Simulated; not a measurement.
Strongest site found for several adsorbates on hcp Co, ferromagnetic (0001).

Level of theory: PBE (plane waves to 420 eV, PAW).

Counted are starts at which the adsorbate stayed whole and on top. Thin slabs; no dispersion, zero-point or thermal terms; negative values mean binding.

```json
[
 {"adsorbate, area an adsorbate": "Al, 22 Å²", "reference": "an atom of fcc Al", "bonded to": "3 Co", "E_ads (eV)": "-0.05", "shortest bond to the host (Å)": "2.41"},
 {"adsorbate, area an adsorbate": "Li, 22 Å²", "reference": "an atom of bcc Li", "bonded to": "3 Co", "E_ads (eV)": "___", "shortest bond to the host (Å)": "2.54"},
 {"adsorbate, area an adsorbate": "SiH3, 22 Å²", "reference": "SiH4(g) − ½ H2(g)", "bonded to": "3 Co", "E_ads (eV)": "-1.23", "shortest bond to the host (Å)": "2.24"},
 {"adsorbate, area an adsorbate": "NH2, 22 Å²", "reference": "NH3(g) − ½ H2(g)", "bonded to": "2 Co", "E_ads (eV)": "-0.09", "shortest bond to the host (Å)": "1.97"},
 {"adsorbate, area an adsorbate": "CH3, 22 Å²", "reference": "CH4(g) − ½ H2(g)", "bonded to": "3 Co", "E_ads (eV)": "___", "shortest bond to the host (Å)": "2.15"},
 {"adsorbate, area an adsorbate": "H2O, 22 Å²", "reference": "H2O(g)", "bonded to": "Co", "E_ads (eV)": "-0.22", "shortest bond to the host (Å)": "___"},
 {"adsorbate, area an adsorbate": "NH3, 22 Å²", "reference": "NH3(g)", "bonded to": "Co", "E_ads (eV)": "___", "shortest bond to the host (Å)": "2.13"},
 {"adsorbate, area an adsorbate": "Ag, 22 Å²", "reference": "an atom of fcc Ag", "bonded to": "3 Co", "E_ads (eV)": "0.25", "shortest bond to the host (Å)": "___"},
 {"adsorbate, area an adsorbate": "Si, 22 Å²", "reference": "an atom of silicon", "bonded to": "3 Co", "E_ads (eV)": "-0.24", "shortest bond to the host (Å)": "2.25"}
]
```

Question: Some entries are withheld; supply them.

Answer: 
- Li, 22 Å², E_ads (eV): -0.69
- CH3, 22 Å², E_ads (eV): 0.53
- H2O, 22 Å², shortest bond to the host (Å): 2.33
- NH3, 22 Å², E_ads (eV): -0.42
- Ag, 22 Å², shortest bond to the host (Å): 2.62
